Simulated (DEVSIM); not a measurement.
# InP p-i-n diode

Device: InP p-i-n diode, at 400 K.

```
layer (left to right)  material  thickness (μm)  Nd (cm⁻³)  Na (cm⁻³)  τn (s)  τp (s)
---------------------  --------  --------------  ---------  ---------  ------  ------
1                           InP           0.820          -     3.1e17  3.6e-8  3.6e-8
2                           InP           0.370     1.5e13          -  3.6e-8  3.6e-8
3                           InP            3.20     2.2e17          -  3.6e-8  3.6e-8
```

Left contact: ohmic. Right contact: ohmic. Voltage is applied to the left contact. Recombination: SRH at mid-gap. Mobility is μmin + (μ − μmin)/(1 + (N/Nref)^α).

This is a model device: material constants are rounded textbook-type values typed into the input, and sizes, dopings and lifetimes were drawn at random. Values at 300 K; Nc and Nv go as T^1.5, mobilities as T to minus their exponent, the gap by Varshni's rule with the affinity fixed.

| parameter | InP |
|---|---|
| gap (eV) | 1.344 |
| affinity (eV) | 4.38 |
| permittivity | 12.5 |
| Nc (cm⁻³) | 5.7e17 |
| Nv (cm⁻³) | 1.1e19 |
| μn (cm²/Vs) | 5200 |
| μp (cm²/Vs) | 170 |
| μn,min | 400 |
| μp,min | 10 |
| Nref,n | 3e17 |
| Nref,p | 4.9e17 |
| αn | 0.47 |
| αp | 0.62 |
| T exponent of μn | 2 |
| T exponent of μp | 2 |
| Varshni α (eV/K) | 0.000363 |
| Varshni β (K) | 162 |

Model (solved in DEVSIM): 1D drift-diffusion, Boltzmann statistics, complete ionisation; no tunnelling, impact ionisation, image-force lowering or self-heating.

| Quantity | Result |
|---|---|
| Potential step across the device at zero bias | 1.126 V |
| Dark forward voltage at 1 A/cm² | 0.774 V |
| Dark forward voltage at 100 A/cm² | 0.936 V |

Dark forward current:

(V (V), J (A/cm²)): (0.05, 2.4e-7); (0.10, 7.3e-7); (0.15, 1.8e-6); (0.20, 4.2e-6); (0.25, 9.5e-6); (0.30, 2.2e-5); (0.35, 5.1e-5); (0.40, 0.00012); (0.45, 0.00032); (0.50, 0.00089); (0.55, 0.0027); (0.60, 0.0091); (0.65, 0.033); (0.70, 0.13); (0.75, 0.51); (0.80, 2.1); (0.85, 8.7); (0.90, 36); (0.95, 150); (1.00, 580); (1.05, 1900); (1.10, 5000)

Dark reverse current:

| V (V) | J (A/cm²) |
|---|---|
| -0.20 | -3.6e-7 |
| -0.50 | -6.3e-7 |
| -1.00 | -9.2e-7 |
| -1.50 | -1.1e-6 |
| -2.00 | -1.2e-6 |
| -3.00 | -1.4e-6 |
| -4.00 | -1.5e-6 |
| -5.00 | -1.6e-6 |
| -6.50 | -1.7e-6 |
| -8.00 | -1.8e-6 |
| -10.00 | -1.9e-6 |
